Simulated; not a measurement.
The parent structure is Cs in the bcc (W type) structure (space group Im-3m, No. 229; a = 6.1570 Å). Axes: x, y, z lie along the cube axes.

The values are results of an electronic-structure code, PBE, PAW, cutoff 420 eV, no SOC, not measurements.

Base values:

The band gap comes out as zero.

Modification: a free-standing slab of 4 layers (4 atoms, 1 a layer) is cut normal to [110], with 15 Å of vacuum and the in-plane cell held at bulk; forces were under the threshold from the start, so the atoms kept their bulk positions.

What happens to the excess energy per area of both faces?

The excess energy per area of both faces (slab less bulk energy over the cell's area: twice a surface energy) comes out as 0.13 J/m².

Estimate the effect on the band gap.

The band gap stays zero.

The excess energy carries the mismatch between the slab's and the bulk's meshes. Stability against distortions was not tested. The final runs are not spin-polarised.
